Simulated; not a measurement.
# A constructed model of the (0001) surface of hcp Ru, a layer of Mo in place of the third plane (bottom of the slab: a bare face, its two planes held)

These are PBE (plane waves to 420 eV, PAW) values and carry that method's errors.

Set-up: 6 atoms, 10.8 Å thick at the start with caps and adatoms (thin: gaps and levels are the slab's own); mesh 16x16x1; 0.1 eV smearing; dipole correction on; 2 atoms held, the rest relaxed from a start with the planes next to Mo already set wider apart than in bulk Ru (the relaxation energy counts from there); start symmetry kept, larger cells not searched; no spin, no spin-orbit, no U. In PBE it lies 0.30 eV a 1x1 cell over the lowest computed structure of the same composition (a layer of Mo in place of the second plane).

```yaml
work_function_of_the_top_face: 4.85 eV
energy_released_by_relaxation: 0.053 eV
cost: around 110 core-seconds (rough)
```
